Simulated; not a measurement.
A computed series for AlN: response to strain

The reference is AlN in the zinc blende structure (space group F-43m, No. 216; a = 4.3423 Å). Axes: x, y, z lie along the cube axes.

Strains are applied to the cell and any free atomic positions relax; under biaxial strain the out-of-plane vector relaxes too.

All numbers come from an electronic-structure code, LDA, PAW, cutoff 420 eV, without spin-orbit coupling.

Notes on the quantities. energy relative to the base: free energy F.

| change | gap character | energy relative to the base | out-of-plane strain | electron mass | smallest direct gap |
|---|---|---|---|---|---|
| base | – | 0 meV/atom | – | 0.52 mₑ along k, 0.32 mₑ across (at X) | 4.39 eV |
| biaxial strain −3.00 %, plane normal [001], relaxed out of plane | indirect, S₀–Γ (75 % along) → X | ? | ? | – | ? |
| biaxial strain −1.50 %, plane normal [001], relaxed out of plane | indirect, k = (0, 0.154, -0.077) in the run's primitive reciprocal basis → X | +4.3 meV/atom | +1.59 % | 0.50 mₑ along k, 0.33 mₑ across (at X) | 4.47 eV |
| biaxial strain −0.50 %, plane normal [001], relaxed out of plane | indirect, Γ → X | +0.5 meV/atom | +0.55 % | 0.52 mₑ along k, 0.32 mₑ across (at X) | 4.41 eV |
| biaxial strain +0.50 %, plane normal [001], relaxed out of plane | indirect, Γ → M | +0.4 meV/atom | -0.56 % | 0.51 mₑ along k, 0.33 mₑ across (at X) | 4.32 eV |
| biaxial strain +1.00 %, plane normal [001], relaxed out of plane | indirect, Γ → M | +1.7 meV/atom | -1.13 % | 0.50 mₑ along k, 0.33 mₑ across (at X) | 4.25 eV |
| biaxial strain +1.50 %, plane normal [001], relaxed out of plane | indirect, Γ → M | +3.8 meV/atom | -1.72 % | 0.50 mₑ along k, 0.34 mₑ across (at X) | 4.19 eV |
| biaxial strain +2.00 %, plane normal [001], relaxed out of plane | indirect, Γ → M | +6.7 meV/atom | -2.33 % | 0.48 mₑ along k, 0.34 mₑ across (at X) | 4.12 eV |
| biaxial strain +2.50 %, plane normal [001], relaxed out of plane | indirect, Γ → M | +10 meV/atom | -2.95 % | 0.47 mₑ along k, 0.35 mₑ across (at X) | 4.06 eV |
| biaxial strain +3.00 %, plane normal [001], relaxed out of plane | indirect, Γ → M | +15 meV/atom | -3.59 % | 0.48 mₑ along k, 0.35 mₑ across (at X) | 4.00 eV |

Q: What belongs in the blanks?

A: 
- biaxial strain −3.00 %, plane normal [001], relaxed out of plane, energy relative to the base: +18 meV/atom
- biaxial strain −3.00 %, plane normal [001], relaxed out of plane, out-of-plane strain: +3.08 %
- biaxial strain −3.00 %, plane normal [001], relaxed out of plane, smallest direct gap: 4.54 eV

Effective masses come from finite differences of ±0.01 Å⁻¹. Along k means along the line from Γ to the band edge. Stability against distortions was not tested. This is not the structure that AlN has at room temperature and ambient pressure. Labels in the gap column are those of the standard path for the cell's own space group. The electron mass column keeps the cubic cell's label X throughout: the M of the stretched cells is the cubic X point that lies along the plane normal.
